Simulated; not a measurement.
**SrTiO3 under a change: biaxial strain +2.00 %, plane normal [111], relaxed out of plane**

Consider SrTiO3 in the cubic perovskite structure (space group Pm-3m, No. 221; a = 3.936 Å). Axes: x, y, z lie along the cube axes.

The change: biaxial strain +2.00 %, plane normal [111], relaxed out of plane (Cartesian); in-plane vectors clamped, the third vector and the atoms free.

The values are results of PBE (PAW; 420 eV plane waves; scalar-relativistic without spin-orbit coupling), not measurements. Settings: 8×8×8 k-points, 0.05 eV Fermi–Dirac smearing.

- Volume per atom = 12.55 Å³ (base 12.20 Å³)
- Space group = R-3m (No. 166) (base Pm-3m (No. 221))
- Shortest interatomic distance = 1.987 Å (base 1.968 Å)
- Energy relative to the base (free energy F) = +10 meV/atom
- Pressure (mean of the normal stresses, compression positive) = -4.43 GPa (base 0.01 GPa)
- Band gap = 1.68 eV (base 1.84 eV)
- Gap character = indirect, T → Γ
- Smallest direct gap = 1.99 eV (base 2.20 eV)
- Electron mass = 0.71 mₑ out of plane, 0.54 mₑ in plane (at Γ)
- Out-of-plane strain = -1.16 %
- Ratio −ε⊥/ε∥ = 0.58
- Mean in-plane stress (compression positive) = -6.6 GPa

Masses are band curvatures over ±0.01 Å⁻¹ around the edge. Stability against distortions was not tested. The final runs are not spin-polarised. Many cubic perovskites are stable only at high temperature; tilts and polar distortions were not tested. k-point labels follow each cell's own Brillouin zone.
